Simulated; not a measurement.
The parent structure is Mg$_{2}$Sn (space group Fm-3m, No. 225; a = 6.818 Å; relaxed with 0.1 eV smearing). Axes: x, y, z lie along the cube axes.

Level of theory: PBE, no spin-orbit coupling, earlier PAW set.

A first run, uniaxial strain ε_xx = +1.58 %, gives secant values C11 ≈ 67 GPa and C12 ≈ 24 GPa from its stress. A second run applies isotropic strain −2.67 %.

Problem. What does linear elasticity predict for the bulk modulus −ΔP/(ΔV/V₀) in the second run, and what does the run give?

Solution. Linear elasticity: (C11 + 2 C12)/3 = 38 GPa. The run gives 50 GPa; any difference comes from nonlinear terms at these strains and numerical noise.

Whether these cells are dynamically stable was not tested.
